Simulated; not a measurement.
The reference is a hypothetical form of B (space group Cmce, No. 64), relaxed at zero pressure; it is not boron's stable phase, which is built of B₁₂ icosahedra.

```
CELL_PARAMETERS angstrom
      1.46896    -2.66222     0.00000
      1.46896     2.66222     0.00000
      0.00000     0.00000     3.26387
ATOMIC_POSITIONS crystal
  B  0.34406 0.65594 0.59016
  B  0.65594 0.34406 0.40984
  B  0.84406 0.15594 0.90984
  B  0.15594 0.84406 0.09016
```

Level of theory: plane-wave PAW DFT at the PBE level (unnamed code 420 eV), no spin-orbit coupling.

One change was made to it. Results:

| quantity | base | after |
|---|---|---|
| shortest interatomic distance | 1.762 Å | 1.748 Å |
| density | 2.81 g/cm³ | 2.89 g/cm³ |
| band gap | zero | zero |

Task: Which of these changes matches the shifts?
A) P = 3 GPa
B) P = −1 GPa
C) P = −2 GPa
D) P = 7.5 GPa

Result: D, P = 7.5 GPa. For comparison, the shortest interatomic distance in the other runs: P = 3 GPa gives 1.756 Å; P = −2 GPa gives 1.766 Å; P = −1 GPa gives 1.764 Å.

No symmetry-breaking start was tried, so stability is untested.
